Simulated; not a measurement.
Functionals compared on the (101) surface of tetragonal CuAl2 in its 1x1 cell (cut with top plane Al, bottom plane Al), outermost plane spacing 0.35 Å in the ideal cut, in the program (plane waves, PAW). The structure was relaxed with PBE; the other rows are single points on it, each with its references at the same level. Cutoff 420 eV (500 eV for r2SCAN).

Model: 18-atom slab, Al12Cu6, 10.2 Å thick at the start (thin: gaps and levels are the slab's own), 8x8x1 mesh, Fermi-Dirac 0.1 eV, dipole correction, all atoms relaxed; symmetry of the start imposed; no spin, no spin-orbit, no U. These notes are the PBE run's.

```
functional  surface energy (J/m²)  work function of the top face (eV)         rough cost of the single point
----------  ---------------------  ----------------------------------  -------------------------------------
PBE                          1.13                                4.45                                      –
LDA                          1.37                                4.64  about 4 core-minutes (a rough figure)
PBEsol                       1.33                                4.51            very roughly 4 core-minutes
RPBE                         1.01                                4.36  about 4 core-minutes (a rough figure)
r2SCAN                       1.22                                4.55  about 8 core-minutes (a rough figure)
```

The program is a code for electronic structure.
